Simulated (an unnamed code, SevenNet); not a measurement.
# L1₂ (Cu3Au-type) Ni₃Fe: bulk modulus B0 by level of theory

No measured value is used here.

| level (code) | value (GPa) | cell (Å³/atom) |
|---|---|---|
| SevenNet-l3i5 | 196 | 11.07 |
| LDA (unnamed code) | 250 | 10.24 |
| BLYP (unnamed code) | (withheld) | 11.66 |
| PBE (unnamed code) | 195 | 11.13 |
| PBE-D3(BJ) (unnamed code) | 212 | 10.78 |
| PBEsol-D3(BJ) (unnamed code) | 241 | 10.33 |
| r²SCAN (unnamed code) | 211 | 10.85 |
| r²SCAN+rVV10 (unnamed code) | (withheld) | 10.74 |
| HSE06 (unnamed code) | 186 | 11.27 |
| PBE0 (unnamed code) | 188 | 11.26 |

Task: Fill in the missing entries.

Result: 
- BLYP (unnamed code), value (GPa): 169
- r²SCAN+rVV10 (unnamed code), value (GPa): 218

Spin-polarised runs: LDA (parallel moments), BLYP (parallel moments), PBE (parallel moments), PBE-D3(BJ) (parallel moments), PBEsol-D3(BJ) (parallel moments), r²SCAN (parallel moments), r²SCAN+rVV10 (parallel moments), HSE06 (parallel moments), PBE0 (parallel moments). Each level is taken at its own relaxed cell. Cutoffs and k meshes differ between the levels. The unnamed code's density-functional and Hartree–Fock values are scalar-relativistic unless marked +SOC, with PAW data made under PBE.

Machine-learned potentials (SevenNet-l3i5) are trained on DFT data: a solid inside that data is no test of them.
